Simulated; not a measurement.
By hand: formation energy of Ta2SiN (P6₃/mmc) from the elements

This concerns the formation energy of Ta2SiN (P6₃/mmc) from the elements. Reaction: Si (diamond) + 2 Ta (bcc) + 1/2 N2 (gas) → Ta2SiN (P6₃/mmc). A negative value means that the right-hand side lies lower. The value is per atom of the solid.

Ta2SiN (P6₃/mmc), 8 atoms in the cell; this is a structure built by hand that this text hasn't matched to a measured one. Conventional cell: a = 3.230 Å, b = 3.230 Å, c = 12.124 Å, α = 90.00°, β = 90.00°, γ = 120.00°.

The program with PAW potentials; structures come from PBE relaxations, nuclei static, no net charge. The program runs with its default PAW set. Other levels take these structures. The lattices are those relaxed with PBE, so at other levels the solids can be strained. A dispersion term (D3(BJ), or D4 for r2SCAN) was computed beside these levels and is taken off wherever the name lacks it. Spin-orbit coupling is left out.

Total energies of the cells in eV, at zero smearing width. They compare only within one column; the weights balance every element.

```json
[
 {"cell": "Ta2SiN (P6₃/mmc)", "atoms": "8", "weight": "+1", "r2SCAN": "-41829.99773"},
 {"cell": "Si (diamond)", "atoms": "2", "weight": "−1", "r2SCAN": "-1278.13039"},
 {"cell": "Ta (bcc)", "atoms": "1", "weight": "−4", "r2SCAN": "-9944.31688"},
 {"cell": "N2 (gas)", "atoms": "2", "weight": "−1", "r2SCAN": "-769.61785"}
]
```

r2SCAN: (-41829.99773) − (-1278.13039) − 4 × (-9944.31688) − (-769.61785) = -4.982 eV; dividing by 8 atoms gives -0.62 eV/atom.

What follows from the r2SCAN value: A formula unit of Ta2SiN has 4 atoms, so it forms with -0.6227 × 4 = -2.491 eV, or -240.3 kJ/mol at 96.485 kJ/mol per eV.
